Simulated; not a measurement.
Start of a relaxation of InSe on Bi2Se3 (layers strained to one cell):

```yaml
crystal:
  lattice:
    - [4.12556, 0.00000, 0.00000]
    - [-2.06278, 3.57284, 0.00000]
    - [0.00000, 0.00000, 33.88000]
  atoms:
    - { symbol: Se, position: [0.33333, 0.66667, 0.26564] }
    - { symbol: Bi, position: [0.66667, 0.33333, 0.31582] }
    - { symbol: Se, position: [0.00000, 0.00000, 0.37485] }
    - { symbol: Bi, position: [0.33333, 0.66667, 0.43388] }
    - { symbol: Se, position: [0.66667, 0.33333, 0.48406] }
    - { symbol: Se, position: [0.33333, 0.66667, 0.57556] }
    - { symbol: In, position: [0.00000, 0.00000, 0.61334] }
    - { symbol: In, position: [0.00000, 0.00000, 0.69658] }
    - { symbol: Se, position: [0.33333, 0.66667, 0.73436] }
```

The numbers are results of PBE+D3(BJ) (plane waves to 420 eV, PAW), not measurements. Spin–orbit coupling is left out. Its k-point mesh 9×9×1, Fermi–Dirac width 0.01 eV. A dipole correction is on.

Held fixed: the whole cell; free forces relaxed under 0.012 eV/Å.

Problem. What does it relax into, and how much energy is released?

Solution. The energy falls by 0.156 eV, and the end has space group P3m1, which the start had and the run cannot lower; the largest move of an atom within the cell is 0.432 Å (Se1).

```yaml
crystal:
  lattice:
    - [4.12556, 0.00000, 0.00000]
    - [-2.06278, 3.57284, 0.00000]
    - [0.00000, 0.00000, 33.88000]
  atoms:
    - { symbol: Se, position: [0.33333, 0.66667, 0.27840] }
    - { symbol: Bi, position: [0.66667, 0.33333, 0.32501] }
    - { symbol: Se, position: [0.00000, 0.00000, 0.38218] }
    - { symbol: Bi, position: [0.33333, 0.66667, 0.43922] }
    - { symbol: Se, position: [0.66667, 0.33333, 0.48575] }
    - { symbol: Se, position: [0.33333, 0.66667, 0.56806] }
    - { symbol: In, position: [0.00000, 0.00000, 0.60453] }
    - { symbol: In, position: [0.00000, 0.00000, 0.68719] }
    - { symbol: Se, position: [0.33333, 0.66667, 0.72376] }
```
